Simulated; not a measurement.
**TiAl (0 0 1) on tetragonal HfO2 (0 0 1), 2 Al on Hf sites of the substrate and one O taken out at each interface (film strained to the substrate, started from cuts of the bulks and a machine-learned relaxation; slabs Al4Hf26O58 and Al24Ti16, which can lie off the formulas)**

A periodic stack without vacuum, TiAl (0 0 1) on tetragonal HfO2 (0 0 1), 2 Al on Hf sites of the substrate and one O taken out at each interface (film strained to the substrate, started from cuts of the bulks and a machine-learned relaxation; slabs Al4Hf26O58 and Al24Ti16, which can lie off the formulas): substrate slab Al4Hf26O58, film Al24Ti16, surface cells [[-2, 1], [-1, -2]] and [[-2, 2], [-2, -2]], film strained by +0.9 and +0.9 %, outermost planes O/O and Al/Al as cut, which need not be the usual terminations and can put a slab off its formula.

The start was prepared with a machine-learned potential, and the result is one local minimum, with the in-plane cell held and forces under 0.04 eV/Å; the film can end far from its bulk form.

Computed with PBE (plane waves to 420 eV, PAW). Scalar-relativistic, without spin–orbit coupling; the runs are not spin-polarised; PBE gaps are too small against experiment. Its k-point mesh 3×3×1, Fermi–Dirac width 0.05 eV.

The interface area comes out as 65.0 Å² and the period is 26.66 Å. The heights between the nearest atoms of the two slabs at the two interfaces comes out as 1.65 and 1.59 Å and the Al–Hf contacts across the interfaces within 1.22 times the sum of covalent radii comes out as 15, mean 3.29 Å. The Al–O contacts across the interfaces within 1.22 times the sum of covalent radii comes out as 8, mean 1.87 Å. The Al–Al contacts across the interfaces within 1.22 times the sum of covalent radii is 2, mean 2.73 Å.

```
CELL_PARAMETERS angstrom
      8.05824     0.00018     0.14847
      0.00010     8.05959    -0.01534
     -1.10875    -0.85830    26.64872
ATOMIC_POSITIONS crystal
  Al 0.44185 0.55302 0.08954
  Al 0.65460 0.11211 0.05414
  Hf 0.03961 0.32849 0.06327
  Hf 0.27223 0.91913 0.06324
  Hf 0.85626 0.73333 0.07608
  Hf 0.59505 0.79900 0.17148
  Hf 0.74996 0.40074 0.15682
  Hf 0.16297 0.60383 0.16294
  Hf 0.37602 0.20739 0.16014
  Hf 0.99979 0.00769 0.16897
  O  0.40865 0.68477 0.03647
  O  0.95182 0.55166 0.03030
  O  0.09084 0.09265 0.03220
  O  0.75140 0.91003 0.03281
  O  0.37935 0.71764 0.13613
  O  0.52383 0.36343 0.12309
  O  0.95236 0.51625 0.12800
  O  0.16362 0.13098 0.12442
  O  0.79400 0.90321 0.13595
  O  0.71333 0.60972 0.20522
  O  0.87905 0.21759 0.19359
  O  0.28369 0.41532 0.19644
  O  0.49559 0.02216 0.19753
  O  0.12367 0.82480 0.20628
  O  0.65808 0.62467 0.10582
  O  0.81166 0.23788 0.08992
  O  0.23837 0.45332 0.09439
  O  0.47508 0.04587 0.09193
  O  0.08425 0.81374 0.10426
  Hf 0.56251 0.54442 0.26975
  Hf 0.73464 0.15267 0.26053
  Hf 0.14362 0.35214 0.26344
  Hf 0.33560 0.95058 0.26225
  Hf 0.95747 0.74821 0.27050
  Hf 0.69048 0.80434 0.37041
  Hf 0.87230 0.40671 0.36390
  Hf 0.27998 0.59698 0.36420
  Hf 0.47030 0.20295 0.36205
  Hf 0.09147 0.00180 0.37090
  O  0.44774 0.73684 0.23643
  O  0.59922 0.32707 0.22368
  O  0.02687 0.54029 0.22962
  O  0.20197 0.12852 0.22479
  O  0.82837 0.92841 0.23353
  O  0.48834 0.70363 0.33584
  O  0.65558 0.33032 0.32670
  O  0.06895 0.51821 0.32850
  O  0.25470 0.12709 0.32579
  O  0.88326 0.91556 0.33419
  O  0.82784 0.63193 0.40772
  O  0.97590 0.21076 0.39696
  O  0.40006 0.41326 0.40124
  O  0.60187 0.02986 0.40116
  O  0.21536 0.81128 0.40484
  O  0.77243 0.62588 0.30718
  O  0.93785 0.24830 0.29532
  O  0.35466 0.43297 0.29926
  O  0.54738 0.03636 0.29914
  O  0.17440 0.82181 0.30616
  Hf 0.66930 0.55757 0.47263
  Hf 0.82756 0.14806 0.46619
  Hf 0.25706 0.34659 0.46778
  Hf 0.43990 0.95077 0.46609
  Hf 0.04851 0.72653 0.46418
  Al 0.70597 0.91622 0.57432
  Al 0.97069 0.44126 0.54466
  Hf 0.34470 0.69153 0.55789
  Hf 0.53644 0.29087 0.56289
  Hf 0.11066 0.08030 0.56629
  O  0.54458 0.74170 0.43532
  O  0.72331 0.35089 0.43101
  O  0.12308 0.51733 0.42711
  O  0.29920 0.12453 0.42669
  O  0.92783 0.93244 0.43701
  O  0.55636 0.79613 0.53175
  O  0.75426 0.37338 0.53652
  O  0.16059 0.55178 0.52473
  O  0.31339 0.19058 0.53165
  O  0.88241 0.00566 0.54012
  O  0.07402 0.32303 0.59550
  O  0.43960 0.50748 0.59960
  O  0.54907 0.06783 0.59755
  O  0.21302 0.86025 0.59907
  O  0.87388 0.63734 0.51083
  O  0.02775 0.26731 0.49849
  O  0.45623 0.46785 0.50227
  O  0.60120 0.11124 0.49821
  O  0.23143 0.86441 0.50318
  Al 0.94688 0.57324 0.67299
  Al 0.46060 0.55730 0.66726
  Al 0.71808 0.32104 0.67247
  Al 0.94276 0.06396 0.67133
  Al 0.17207 0.31738 0.66152
  Al 0.47646 0.07201 0.66393
  Al 0.71798 0.80973 0.66668
  Al 0.19827 0.82486 0.66713
  Ti 0.96000 0.32896 0.74403
  Ti 0.45885 0.32397 0.73731
  Ti 0.71084 0.07545 0.74379
  Ti 0.96243 0.82593 0.74378
  Ti 0.21183 0.07912 0.73754
  Ti 0.46018 0.82700 0.73576
  Ti 0.70831 0.57729 0.74220
  Ti 0.21072 0.57172 0.73590
  Al 0.96534 0.58465 0.81720
  Al 0.46446 0.58470 0.81487
  Al 0.71330 0.33799 0.81639
  Al 0.96776 0.08457 0.81582
  Al 0.21734 0.33829 0.81494
  Al 0.46494 0.08440 0.81458
  Al 0.71488 0.83105 0.81631
  Al 0.21927 0.83314 0.81518
  Ti 0.96924 0.34174 0.89136
  Ti 0.47085 0.34561 0.89042
  Ti 0.71947 0.09154 0.88905
  Ti 0.96839 0.84506 0.89202
  Ti 0.22426 0.09766 0.88691
  Ti 0.47566 0.84160 0.89040
  Ti 0.71381 0.59027 0.89768
  Ti 0.22639 0.59142 0.89104
  Al 0.98172 0.59414 0.96383
  Al 0.46097 0.61596 0.97078
  Al 0.71674 0.33041 0.96624
  Al 0.99915 0.10233 0.96610
  Al 0.23120 0.35147 0.95974
  Al 0.46769 0.10187 0.96304
  Al 0.72805 0.86230 0.96376
  Al 0.22714 0.85563 0.95715
```
